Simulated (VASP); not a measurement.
**WSe2: energy against strain**

WSe2 (2H layered, P6_3/mmc, 20.432 Å³/atom and stress up to 0.10 GPa in the relaxed cell, c along z) under a strain ε along c (axis z), the other axes held. PBEsol in VASP (plane waves, PAW), 480 eV, 12×12×4 Γ-centred mesh, Gaussian smearing 0.05 eV; ions are relaxed, or left where forces stay under 0.02 eV/Å, within the symmetry of each cell.

Here s stands for strain and y for E less E0.

```csv
strain (%),E less E0 (meV/atom)
-1.50,0.61
-1.00,0.29
-0.50,0.09
0.00,0.00
0.50,0.00
1.00,0.07
1.50,0.21
3.00,?
```

Task: Fit y against s with a parabola, and predict the withheld value at s = 3.00.

Result: Least squares gives y = -0.001 - 0.1236·s + 0.1824·s². Residuals (row less fit): 0.015, -0.015, -0.016, 0.001, 0.017, 0.012, -0.014; standard error 0.018 (degrees of freedom: 4). Twice the quadratic coefficient over the volume, 2 × 0.1824 meV × 10⁴ × 0.1602 / 20.432 Å³, is the elastic constant C33 = 29 ± 1 GPa (± standard error of the fit, which holds the terms cut off). At the withheld row, y = -0.001 - 0.1236 × 3.0 + 0.1824 × 3.0² = 1.270 meV/atom. The calculation gives 0.94 meV/atom, 0.330 meV/atom below the prediction (35.1 % of the range of y in the table). The row lies outside the fitted rows, so this is an extrapolation. From the scatter of the fitted rows alone, a prediction at this place has a standard error of 0.071 meV/atom, so the miss is 4.6 times that.

A polynomial of degree 3 through the 12 other runs of the series gives 0.91 there, so most of the miss is curvature that the fit leaves out. Spin-orbit coupling is left out, which can shift these values for the heavy elements here. For WSe2: without a dispersion term in the relaxation, distances and binding between the weakly bound layers, chains or molecules are unreliable, and so is what depends on them. Rows are the converged runs of the series near zero and its far end, less any whose ions stayed unrelaxed beside relaxed ones; series whose fitted rows scatter by over a few per cent of the range, as at a crossing or softening among them, aren't shown in this form. Most that stay on the fit to the last digits aren't either.
